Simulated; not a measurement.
Input and output of a self-consistent single point for ScPb3 (I4/mmm, 4 atoms in the cell) (unnamed code).

Method: LDA (PW92) with spin-orbit coupling, PAW files made with PBE (plane waves; the unnamed code).

```
ScPb3
1.0
   -2.26730     2.26730     5.52468
    2.26730    -2.26730     5.52468
    2.26730     2.26730    -5.52468
Sc Pb
1 3
Cartesian
  0.00000   0.00000   0.00000
  0.00000   2.26730   2.76234
  2.26730   0.00000   2.76234
  0.00000   0.00000   5.52468
```

Reference input (self-consistent single point, DFT, LDA (PW92), plane waves, PAW files made with PBE): basis.ecutwfc = 420 eV; kpoints.mp_grid.grid = 7 7 7; hamiltonian.xc = lda; hamiltonian.pseudopotentials = {kind: paw} (the program's default PAW files); scf.occupations.method = gaussian; scf.occupations.width = 0.05 eV. This run's input differs from it in these lines:

Unnamed-code input:
```diff
@@ -19,3 +19,6 @@
     paw: { folder: ./paw }
-    kind: paw
+    kind: paw_fr
+magnetization:
+  noncollinear: true
+  spin_orbit: true
 scf:
```

The program printed (abridged):

```
SCF iter   1: F=—  HF=-37016.296064 eV  |F-HF|=—  |Δ(HF+E_count)|=         —  Δρ=1.15e-1  dr2=3.85e1  dr2_m=0.00e0 (ungated)  ethr=3.10e-3  |M|=0.00e0 ∫|m|=0.00e0 μB  |m|>n=0.0e0 m-floor=0.0e0 τ_xc=0.0e0  β_m=0.30  ⟨swp⟩=7.9  Hψ=6423  notcnv=0  defer=2
all-band conjugate gradients solve this SCF's bands
preconditioner: auto → Kerker (q_TF=auto, 2.403 Å⁻¹)
spin=Noncollinear: Kerker preconditioning applied to the charge; magnetization (m_x, m_y, m_z) channels mix plain (no charge-response kernel on spin).
   [... lines left out ...]
SCF iter   9: F=—  HF=-37012.884071 eV  |F-HF|=—  |Δ(HF+E_count)|=   4.67e-7  Δρ=1.35e-5  dr2=4.57e-7  dr2_m=0.00e0 (ungated)  ethr=5.77e-9  |M|=0.00e0 ∫|m|=0.00e0 μB  |m|>n=0.0e0 m-floor=0.0e0 τ_xc=0.0e0  β_m=0.99  ⟨swp⟩=2.0  Hψ=1490  notcnv=0  defer=138
SCF iter  10: F=-37012.884071 eV  HF=-37012.884071 eV  |F-HF|=4.59e-9  |Δ(HF+E_count)|=   7.35e-8  Δρ=1.78e-6  dr2=6.88e-9  dr2_m=0.00e0 (ungated)  ethr=1.89e-10  |M|=0.00e0 ∫|m|=0.00e0 μB  |m|>n=0.0e0 m-floor=0.0e0 τ_xc=0.0e0  ⟨swp⟩=15.9  Hψ=6414  notcnv=0
SCF 1 converged in 10 iterations: F = -37012.884071 eV  dr2 = 6.88e-9
Magnetization: |M| = 0.0000 μB,  M = (+0.0000, +0.0000, +0.0000) μB
Absolute magnetization: 0.0000 μB (∫|m|)
  site 0: m = (+0.0000, +0.0000, +0.0000) μB, |m| = 0.0000 μB  (R = 1.32 Å)
  site 1: m = (+0.0000, +0.0000, +0.0000) μB, |m| = 0.0000 μB  (R = 1.32 Å)
  site 2: m = (+0.0000, +0.0000, +0.0000) μB, |m| = 0.0000 μB  (R = 1.32 Å)
  site 3: m = (+0.0000, +0.0000, +0.0000) μB, |m| = 0.0000 μB  (R = 1.32 Å)
Free energy (F): -37012.884071 eV
Internal energy: -37012.881609 eV  (E = F + TS)
E sigma→0 (E₀):  -37012.882840 eV
Entropy (-TS):   -0.002462 eV (-0.616 meV/atom)
Fermi energy:    10.531670 eV
--- Forces (eV/Å), atoms counted from 1 ---
  atom   1  Sc     0.00000000    -0.00000000     0.00000000
   [... zero for the other atoms too ...]
--- Stress (GPa, compression-positive) ---
       -5.090140       0.000000      -0.000000
        0.000000      -5.090140       0.000000
       -0.000000       0.000000      -4.463216
  P = ⅓ Tr σ = -4.8812 GPa (-48.812 kbar)
  The stress holds the Pulay correction. Without it, at fixed plane waves, as pw.x and ABINIT print it: P = -4.9540 GPa
```

The run converged in 10 iterations. Against the reference run the pressure goes from -4.72 to -4.88 GPa.

The starting cell comes from a database of computed structures (which also holds hypothetical and non-ambient phases and stackings), without a prior relaxation at this level. With a pressure of about -5 GPa the cell is away from its equilibrium volume at this level. The unnamed code's pressure includes its estimate of the finite-basis (Pulay) stress.
